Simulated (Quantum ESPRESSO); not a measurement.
Quantum ESPRESSO run on Sc₃Si₃Ni₂ (Cmcm, 16 atoms in the cell): self-consistent single point

Computed with PBEsol, GBRV 1.5 ultrasoft (PBESOL) pseudopotentials (plane waves; Quantum ESPRESSO 7.5).

This input was run:

```fortran
&control
   calculation = 'scf'
   prefix = 'scf'
   outdir = './out'
   pseudo_dir = './'
   tprnfor = .true.
   tstress = .true.
/
&system
   ibrav = 0
   nat = 16
   ntyp = 3
   ecutwfc = 50
   ecutrho = 400
   occupations = 'smearing'
   smearing = 'mp'
   degauss = 0.0073499
/
&electrons
   conv_thr = 1.0e-11
   mixing_beta = 0.3
/
ATOMIC_SPECIES
Sc    44.9559  sc_pbesol_v1.uspp.F.UPF
Si    28.0850  si_pbesol_v1.uspp.F.UPF
Ni    58.6934  ni_pbesol_v1.4.uspp.F.UPF
ATOMIC_POSITIONS alat
Sc    0.3803694172   -0.7698693455    2.2319403164
Sc    0.3803694172    0.7698693455    0.2791023977
Sc    0.3803694172    0.7698693455    0.9764189594
Sc    0.3803694172   -0.7698693455    1.5346237547
Sc    0.3803694172   -0.2552358632    1.8832820355
Sc    0.3803694172    0.2552358632    0.6277606785
Si    0.3803694172   -0.2979817202    0.6277606785
Si    0.3803694172    0.2979817202    1.8832820355
Si    0.3803694172   -0.2168182324    1.3530502560
Si    0.3803694172    0.2168182324    1.1579924580
Si    0.3803694172    0.2168182324    0.0975288990
Si    0.3803694172   -0.2168182324    2.4135138151
Ni    0.3803694172   -0.5402514017    1.0136577228
Ni    0.3803694172    0.5402514017    1.4973849913
Ni    0.3803694172    0.5402514017    2.2691790798
Ni    0.3803694172   -0.5402514017    0.2418636342
K_POINTS automatic
5 5 2  0 0 0
CELL_PARAMETERS angstrom
   1.9851480000    -4.8267120000     0.0000000000
   1.9851480000     4.8267120000     0.0000000000
   0.0000000000     0.0000000000    13.1051320000
```

Log, with long lists cut:

```
     Message from routine setup:
     using ibrav=0 with symmetry is DISCOURAGED, use correct ibrav instead
     G-vector sticks info
     --------------------
     sticks:   dense  smooth     PW     G-vecs:    dense   smooth      PW
     Sum        2181    1085    327               228997    80919   13287

     bravais-lattice index     =            0
     lattice parameter (alat)  =       9.8625  a.u.
     unit-cell volume          =    1694.7759 (a.u.)^3
     number of atoms/cell      =           16
     number of atomic types    =            3
     number of electrons       =       162.00
     number of Kohn-Sham states=           97
     kinetic-energy cutoff     =      50.0000  Ry
     charge density cutoff     =     400.0000  Ry
     scf convergence threshold =      1.0E-11
     mixing beta               =       0.3000
     number of iterations used =            8  plain     mixing
     Exchange-correlation= SLA  PW   PSX  PSC
                           (   1   4  10   8   0   0   0)

     crystal axes: (cart. coord. in units of alat)
               a(1) = (   0.380369  -0.924835   0.000000 )
               a(2) = (   0.380369   0.924835   0.000000 )
               a(3) = (   0.000000   0.000000   2.511043 )

     reciprocal axes: (cart. coord. in units 2 pi/alat)
               b(1) = (  1.314512 -0.540637  0.000000 )
               b(2) = (  1.314512  0.540637 -0.000000 )
               b(3) = ( -0.000000  0.000000  0.398241 )

     ./sc_pbesol_v1.uspp.F.UPF
     Pseudo is Ultrasoft + core correction, Zval = 11.0
     Using radial grid of  849 points,  6 beta functions with:
     Q(r) pseudized with  6 coefficients,  rinner =    1.200   1.200   1.200
                                                       1.200   1.200

     ./si_pbesol_v1.uspp.F.UPF
     Pseudo is Ultrasoft + core correction, Zval =  4.0
     Using radial grid of  899 points,  6 beta functions with:
   [... lines left out ...]
         9        Si     tau(   9) = (   0.3803694  -0.2168182   1.3530503  )
        10        Si     tau(  10) = (   0.3803694   0.2168182   1.1579925  )
        11        Si     tau(  11) = (   0.3803694   0.2168182   0.0975289  )
        12        Si     tau(  12) = (   0.3803694  -0.2168182   2.4135138  )
        13        Ni     tau(  13) = (   0.3803694  -0.5402514   1.0136577  )
        14        Ni     tau(  14) = (   0.3803694   0.5402514   1.4973850  )
        15        Ni     tau(  15) = (   0.3803694   0.5402514   2.2691791  )
        16        Ni     tau(  16) = (   0.3803694  -0.5402514   0.2418636  )

     number of k points=    18  Methfessel-Paxton smearing, width (Ry)=  0.0073
                       cart. coord. in units 2pi/alat
        k(    1) = (   0.0000000   0.0000000   0.0000000), wk =   0.0400000
        k(    2) = (   0.0000000   0.0000000  -0.1991205), wk =   0.0400000
        k(    3) = (   0.2629023   0.1081274   0.0000000), wk =   0.1600000
   [... 15 lines left out ...]

     Dense  grid:   228997 G-vectors     FFT dimensions: (  64,  64, 160)

     Smooth grid:    80919 G-vectors     FFT dimensions: (  45,  45, 120)

     Initial potential from superposition of free atoms

     starting charge     153.9826, renormalised to     162.0000
     Self-consistent Calculation

     iteration #  1     ecut=    50.00 Ry     beta= 0.30
     Davidson diagonalization with overlap
     ethr =  1.00E-02,  avg # of iterations =  4.0

     total energy              =   -1948.79810688 Ry
     estimated scf accuracy    <     125.21633425 Ry

     iteration #  2     ecut=    50.00 Ry     beta= 0.30
     Davidson diagonalization with overlap
     ethr =  1.00E-02,  avg # of iterations =  4.1

     total energy              =   -1997.00122443 Ry
     estimated scf accuracy    <      91.06518370 Ry

     iteration #  3     ecut=    50.00 Ry     beta= 0.30
     Davidson diagonalization with overlap
     ethr =  1.00E-02,  avg # of iterations =  2.0

     total energy              =   -1993.13547312 Ry
     estimated scf accuracy    <      25.66426847 Ry

   [... 20 blocks of this kind left out ...]

     iteration # 24     ecut=    50.00 Ry     beta= 0.30
     Davidson diagonalization with overlap
     ethr =  3.00E-13,  avg # of iterations =  3.7

     total energy              =   -1996.26568370 Ry
     estimated scf accuracy    <          7.3E-11 Ry

     iteration # 25     ecut=    50.00 Ry     beta= 0.30
     Davidson diagonalization with overlap
     ethr =  1.00E-13,  avg # of iterations =  3.9
     End of self-consistent calculation

          k = 0.0000 0.0000 0.0000 ( 10151 PWs)   bands (ev):

   -91.0673 -91.0673 -91.0672 -91.0672 -51.6636 -51.6635 -51.6635 -51.6635
   -51.6142 -51.6142 -51.6130 -51.6130 -51.5655 -51.5654 -51.5634 -51.5634
   -37.0745 -37.0743 -36.9767 -36.9766 -36.9682 -36.9679 -15.8997 -15.8918
   -15.8262 -15.8261 -15.8098 -15.8034 -15.7865 -15.7435 -15.7430 -15.7400
   -15.7265 -15.6970 -15.6914 -15.6884 -15.6799 -15.6767 -15.6737 -15.6608
     1.4268   1.7404   3.3080   4.2522   5.0879   5.3345   7.1444   7.2759
     7.4528   8.1167   8.8185   8.8595   8.9156   8.9268   8.9417   9.0345
     9.0576   9.2067   9.2135   9.5005   9.5393   9.7428   9.7471   9.7842
     9.8255   9.9707   9.9804  10.0604  10.3080  10.4066  10.4525  10.5538
    10.6721  10.9063  11.0115  11.2089  11.3350  11.3658  11.3860  11.7764
    11.8844  11.8888  12.4027  12.4425  12.5086  12.7003  13.2384  13.6288
    13.7067  13.7732  14.1980  14.2885  14.4140  14.5458  14.5780  14.6461
    14.8333

          k = 0.0000 0.0000-0.1991 ( 10104 PWs)   bands (ev):

   -91.0673 -91.0673 -91.0672 -91.0672 -51.6635 -51.6635 -51.6635 -51.6635
   -51.6142 -51.6142 -51.6130 -51.6130 -51.5654 -51.5654 -51.5634 -51.5634
   -37.0744 -37.0744 -36.9767 -36.9767 -36.9681 -36.9681 -15.8956 -15.8956
   -15.8261 -15.8261 -15.8073 -15.8073 -15.7734 -15.7734 -15.7360 -15.7360
   -15.7079 -15.7079 -15.6901 -15.6901 -15.6781 -15.6781 -15.6676 -15.6676
     1.5625   1.5625   3.7342   3.7342   5.2755   5.2755   7.2109   7.2109
     7.7759   7.7759   8.8607   8.8607   8.9129   8.9129   8.9377   8.9377
     9.1155   9.1155   9.3909   9.3909   9.6781   9.6781   9.7310   9.7310
     9.8657   9.8657   9.9972   9.9972  10.4445  10.4445  10.5606  10.5606
    10.6635  10.6635  11.1828  11.1828  11.2597  11.2597  11.6283  11.6283
    12.1513  12.1513  12.2010  12.2010  12.5928  12.5928  13.4445  13.4445
    13.7689  13.7689  14.1416  14.1416  14.4257  14.4257  14.6881  14.6881
    14.9963

   [... 16 blocks of this kind left out ...]

     the Fermi energy is    12.0043 ev

!    total energy              =   -1996.26568370 Ry
   [... lines left out ...]
     atom    4 type  1   force =     0.00000000   -0.00029727    0.00038310
     atom    5 type  1   force =     0.00000000   -0.00063358    0.00000000
     atom    6 type  1   force =    -0.00000000    0.00063358   -0.00000000
     atom    7 type  2   force =    -0.00000000    0.00071424   -0.00000000
     atom    8 type  2   force =     0.00000000   -0.00071424    0.00000000
     atom    9 type  2   force =     0.00000000   -0.00249372    0.00195673
     atom   10 type  2   force =     0.00000000    0.00249372   -0.00195673
     atom   11 type  2   force =     0.00000000    0.00249372    0.00195673
     atom   12 type  2   force =     0.00000000   -0.00249372   -0.00195673
     atom   13 type  3   force =     0.00000000   -0.00077939   -0.00014354
     atom   14 type  3   force =    -0.00000000    0.00077939    0.00014354
     atom   15 type  3   force =     0.00000000    0.00077939   -0.00014354
     atom   16 type  3   force =     0.00000000   -0.00077939    0.00014354

     Total force =     0.006743     Total SCF correction =     0.000005

          total   stress  (Ry/bohr**3)                   (kbar)     P=      -31.58
  -0.00019713  -0.00000000   0.00000000          -29.00       -0.00        0.00
   0.00000000  -0.00021218   0.00000000            0.00      -31.21        0.00
   0.00000000   0.00000000  -0.00023462            0.00        0.00      -34.51

   JOB DONE.
```

The run converged in 25 iterations.

The starting cell comes from a database of computed structures (which also holds hypothetical and non-ambient phases and stackings), without a prior relaxation at this level. Its lattice was rescaled by a random factor within 2.5 % of one. Spin polarisation is off. With a pressure of about -3 GPa the cell is away from its equilibrium volume at this level.

Cost on one core of a shared machine: roughly 30 min.
